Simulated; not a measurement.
**By hand: formation energy of Ti2AlN (P6₃/mmc) from the elements**

This concerns the formation energy of Ti2AlN (P6₃/mmc) from the elements. Reaction: 2 Ti (hcp) + Al (fcc) + 1/2 N2 (gas) → Ti2AlN (P6₃/mmc). The sign is products less reactants. The value is per atom of the solid.

Ti2AlN (P6₃/mmc), 8 atoms in the cell; this is a cell from a database of computed structures that this text hasn't matched to a measured one; spin state with PBE: run without spin. Conventional cell: a = 2.9943 Å, b = 2.9943 Å, c = 13.6445 Å, α = 90.00°, β = 90.00°, γ = 120.00°.

The program with PAW potentials; structures come from PBE relaxations, nuclei static, no net charge. The program runs with its default PAW set. A dispersion term (D3(BJ), or D4 for r2SCAN) was computed beside these levels and is taken off wherever the name lacks it.

Total energies of the cells in eV, at zero smearing width. They compare only within one column; the weights balance every element.

```csv
cell,atoms,weight,PBE
Ti2AlN (P6₃/mmc),8,+1,-11851.07183
Ti (hcp),2,−2,-4999.33129
Al (fcc),1,−2,-537.50370
N2 (gas),2,−1,-768.02626
```

PBE: (-11851.07183) − 2 × (-4999.33129) − 2 × (-537.50370) − (-768.02626) = -9.376 eV; dividing by 8 atoms gives -1.17 eV/atom.

What follows from the PBE value: A formula unit of Ti2AlN has 4 atoms, so it forms with -1.1719 × 4 = -4.688 eV, or -452.3 kJ/mol at 96.485 kJ/mol per eV.
